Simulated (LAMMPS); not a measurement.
Symmetric tilt boundaries about [1-10] in Al (fcc) at 0 K, each the lowest of many starting structures.

Model: classical force field (static), pair style adp, file AlCu.adp, run in LAMMPS.

| rotation (°) | energy | Σ | excess volume | plane |
|---|---|---|---|---|
| 38.9 | 0.331 J/m² | 9 | 0.32 Å | (114) |
| 70.5 | 0.354 J/m² | 3 | 0.29 Å | (112) |
| 109 | 0.075 J/m² | 3 | 0.06 Å | (111) |
| 130 | 0.388 J/m² | 11 | 0.30 Å | (332) |
